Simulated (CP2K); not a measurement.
# Several settings converged on Al (Fm-3m, 1 atom in the cell)

```
CELL_PARAMETERS angstrom
      2.87237     0.00000     0.00000
      1.43619     2.48755     0.00000
      1.43619     0.82918     2.34528
ATOMIC_POSITIONS crystal
  Al 0.00000 0.00000 0.00000
```

Base method: PBEsol, GPW, DZVP-MOLOPT-SR-GTH basis, GTH-PBE potentials (GTH_POTENTIALS) (CP2K).

Base settings: CUTOFF = 400 Ry; REL_CUTOFF = 50 Ry; SMEAR/METHOD = GAUSSIAN; SIGMA = 0.1 eV; KPOINTS/SCHEME = MONKHORST-PACK 6 6 6; GAMMA_CENTERED = T; XC_FUNCTIONAL = PBE:PBESOL; Al/BASIS_SET = DZVP-MOLOPT-SR-GTH-q3; Al/POTENTIAL = GTH-PBE-q3; METHOD = GPW.

**The k-point mesh at a smearing width of 0.02 eV**

In this ladder: SIGMA = 0.02 eV. Moved along: GAMMA_CENTERED.

Only quantities that move along the ladder and can be compared are tabulated.

| KPOINTS/SCHEME | free energy less the last step's (meV/atom) | pressure (GPa) |
|---|---|---|
| MONKHORST-PACK 5 5 5 | 58.80 | 0.18 |
| MONKHORST-PACK 6 6 6 | -67.81 | -1.06 |
| MONKHORST-PACK 7 7 7 | -47.40 | -2.26 |
| MONKHORST-PACK 9 9 9 | 27.89 | -1.21 |
| MONKHORST-PACK 10 10 10 | 18.41 | -1.79 |
| MONKHORST-PACK 13 13 13 | 0.71 | -1.51 |
| MONKHORST-PACK 15 15 15 | -2.82 | -1.70 |
| MONKHORST-PACK 18 18 18 | 0.00 | -1.40 |

Coarsest KPOINTS/SCHEME that holds the pressure within 1 GPa of the last step, with all finer ones: MONKHORST-PACK 6 6 6; the step before is off by 1.6 GPa.

Coarsest KPOINTS/SCHEME that holds the free energy within 5 meV/atom: not settled: the last two steps still differ by 2.8 meV/atom, over half the tolerance, so the ladder does not show it.

**The width of Fermi-Dirac smearing**

In this ladder: SMEAR/METHOD = FERMI_DIRAC; SIGMA = default; KPOINTS/SCHEME = MONKHORST-PACK 10 10 10. At a Gaussian width of 0.02 eV this mesh is still 18 meV/atom off the finest one, so differences of that size in the extrapolated energy can come from the mesh rather than the width.

Narrow widths need finer meshes than wide ones, so the last steps can hold mesh noise.

Only quantities that move along the ladder and can be compared are tabulated; pressure and forces are left out, as mesh noise rules them at narrow widths.

```tsv
ELECTRONIC_TEMPERATURE	free energy less the last step's (meV/atom)	energy extrapolated to zero width less the last step's (meV/atom)
11604.5 K	-678.61	-20.52
5802.26 K	-181.31	-17.76
3481.36 K	-72.20	-11.82
2320.9 K	-35.01	-6.90
1160.45 K	-8.79	-2.23
580.23 K	0.00	0.00
```

Widest ELECTRONIC_TEMPERATURE that holds the energy extrapolated to zero width within 2 meV/atom: not settled: the last two steps still differ by 2.2 meV/atom, over half the tolerance, so the ladder does not show it.

Widest ELECTRONIC_TEMPERATURE that holds the free energy within 5 meV/atom: not settled: the last two steps still differ by 8.8 meV/atom, over half the tolerance, so the ladder does not show it.

The extrapolation to zero width removes most of the smearing's effect on the energy.

**The width of cold smearing**

In this ladder: SMEAR/METHOD = MARZARI_VANDERBILT; KPOINTS/SCHEME = MONKHORST-PACK 10 10 10.

Narrow widths need finer meshes than wide ones, so the last steps can hold mesh noise.

Only quantities that move along the ladder and can be compared are tabulated; pressure and forces are left out, as mesh noise rules them at narrow widths.

```csv
SIGMA,free energy less the last step's (meV/atom)
1 eV,-26.48
0.5 eV,-13.12
0.3 eV,-6.11
0.2 eV,-3.68
0.1 eV,-0.91
0.05 eV,0.00
```

Widest SIGMA that holds the free energy within 5 meV/atom of the last step, with all finer ones: 0.2 eV; the step before is off by 6.1 meV/atom. This holds for this mesh only: the narrowest width, to which all rows are compared, can itself be off by more than the tolerance for want of k-points.

On the base run: the starting cell has typed, rounded lattice constants, without a prior relaxation at this level. Its lattice was rescaled by up to half a per cent. Values carry the incompleteness of an atom-centred basis. The potentials were made for another functional than the one used. Without a gap this mesh is coarse (it stands for a supercell whose shortest vector is 17 Å).

Left out of this page: 4 runs of the series outside the window shown, repeating another row's setting, or not comparable.
